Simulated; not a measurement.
The parent structure is a hypothetical YNbN$_{3}$ crystal, made by putting these elements on the sites of a known structure type (space group R3c, No. 161; a = 5.631 Å, c = 14.307 Å (hexagonal axes); weakly magnetic (sensitive to the mesh)).

(Cell as relaxed with PBE.)

Levels (PAW): PBE (420 eV, no SOC); PBEsol (420 eV, scalar-relativistic without spin-orbit coupling).

Each level relaxes its own structure.

```tsv
base	PBE	PBEsol
volume per atom	13.10 Å³	12.65 Å³
lattice parameter a	5.631 Å	5.586 Å
band gap	zero	zero
largest site moment	0.26 μB	0.25 μB
```

It is then changed as follows: a hydrostatic pressure of 5 GPa.

```
quantity                           PBE   PBEsol
-----------------------------  -------  -------
shortest interatomic distance  1.977 Å  1.968 Å
c/a ratio                        2.504    2.479
band gap                          zero     zero
```

PBE's shortest interatomic distance lies 0.009 Å above PBEsol's (0.4 %); PBE's c/a ratio lies 0.025 above PBEsol's; the two agree on the band gap. Neither level is exact; PBEsol is the comparison here, not a measurement.

The net moment is that of a ferromagnetic solution; other magnetic orders were not ruled out. Load acts through the strain it causes; cell and atoms are relaxed under it. No phonon test of stability was made. Competing high-pressure phases were not computed.
